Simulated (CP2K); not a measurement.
# A short convergence ladder for C (Fd-3m, 2 atoms in the cell)

```xyz
2
Lattice="2.5349 0.0000 0.0000 1.2674 2.1953 0.0000 1.2674 0.7318 2.0697" Properties=species:S:1:pos:R:3 pbc="T T T"
C      0.0000     0.0000     0.0000
C      1.2674     0.7318     0.5174
```

Base method: PBE, GPW, DZVP-MOLOPT-SR-GTH basis, GTH-PBE potentials (GTH_POTENTIALS) (CP2K).

Base settings: CUTOFF = 400 Ry; REL_CUTOFF = 50 Ry; SMEAR/METHOD = FERMI_DIRAC; ELECTRONIC_TEMPERATURE = 116.05 K; KPOINTS/SCHEME = MONKHORST-PACK 5 5 5; XC_FUNCTIONAL = PBE; C/BASIS_SET = DZVP-MOLOPT-SR-GTH; C/POTENTIAL = GTH-PBE-q4; METHOD = GPW; EPS_DEFAULT = 1e-10.

**Zone-centre phonons against the cutoff**

In this ladder: EPS_SCF = 1e-08; SMEAR/METHOD = default; ELECTRONIC_TEMPERATURE = default; EXTRAPOLATION = USE_GUESS; DX = 0.01 bohr.

The mesh stays at the base's, so the ladder's end is converged at best in this setting alone.

Frequencies are those of the unrelaxed cell, without the LO-TO term of polar crystals.

Only quantities that move along the ladder and can be compared are tabulated.

```tsv
CUTOFF	highest zone-centre frequency (cm⁻¹)
200 Ry	1304.9
280 Ry	1300.0
400 Ry	1300.1
480 Ry	1299.8
600 Ry	1299.2
```

Coarsest CUTOFF that holds the highest zone-centre frequency within 2 cm⁻¹ of the last step, with all finer ones: 280 Ry; the step before is off by 5.7 cm⁻¹.

On the base run: the starting cell has typed, rounded lattice constants, without a prior relaxation at this level. Its lattice was rescaled by up to half a per cent. Values carry the incompleteness of an atom-centred basis. In the base run, with a pressure of about -3 GPa the cell is away from its equilibrium volume at this level.
